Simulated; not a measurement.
**SnTe, response to strain**

The reference is SnTe in the rock salt structure (space group Fm-3m, No. 225; a = 6.4093 Å). Axes: x, y, z lie along the cube axes.

Strains are applied to the cell and any free atomic positions relax; under biaxial strain the out-of-plane vector relaxes too; under stress the whole cell relaxes.

Levels (PAW, earlier PAW set): PBE (420 eV, spin-orbit coupling left out); r2SCAN (500 eV, scalar-relativistic without spin-orbit coupling).

The base cell above is that of PBE; each level relaxes its own structures.

Notes on the quantities. energy relative to the base: free energy F.

| case | energy relative to the base, PBE | energy relative to the base, r2SCAN |
|---|---|---|
| biaxial strain +1.55 %, plane normal [001], relaxed out of plane | +5.5 meV/atom | +5.9 meV/atom |
| biaxial strain −3.24 %, plane normal [111], relaxed out of plane | +14 meV/atom | [?] |
| biaxial strain +0.63 %, plane normal [111], relaxed out of plane | +0.5 meV/atom | [?] |
| isotropic strain +1.49 % | +7.8 meV/atom | +8.4 meV/atom |
| isotropic strain +1.72 % | +10 meV/atom | [?] |
| isotropic strain +2.01 % | +14 meV/atom | +15 meV/atom |
| uniaxial strain ε_yy = −2.32 % | +7.0 meV/atom | [?] |
| uniaxial strain ε_yy = −0.85 % | +0.9 meV/atom | +1.0 meV/atom |
| uniaxial strain ε_yy = −0.13 % | 0.0 meV/atom | 0.0 meV/atom |
| strain tensor (xx, yy, zz, yz, xz, xy) = (+1.27, +0.82, −0.71, +1.22, +0.28, +0.02) % | +4.2 meV/atom | [?] |
| tensor shear ε_xz = +1.43 % | +1.4 meV/atom | [?] |
| uniaxial stress, 1 GPa compression along z | +0.8 meV/atom | +0.8 meV/atom |

### Question
Some entries are withheld; estimate them.

### Answer

- biaxial strain −3.24 %, plane normal [111], relaxed out of plane, energy relative to the base, r2SCAN: +15 meV/atom
- biaxial strain +0.63 %, plane normal [111], relaxed out of plane, energy relative to the base, r2SCAN: +0.6 meV/atom
- isotropic strain +1.72 %, energy relative to the base, r2SCAN: +11 meV/atom
- uniaxial strain ε_yy = −2.32 %, energy relative to the base, r2SCAN: +7.5 meV/atom
- strain tensor (xx, yy, zz, yz, xz, xy) = (+1.27, +0.82, −0.71, +1.22, +0.28, +0.02) %, energy relative to the base, r2SCAN: +4.6 meV/atom
- tensor shear ε_xz = +1.43 %, energy relative to the base, r2SCAN: +1.5 meV/atom

The two levels differ by at most about 1.0 meV/atom. They put the cases in the same order.

Beyond what the load breaks, stability against distortions was not tested. All final runs are without spin polarisation.
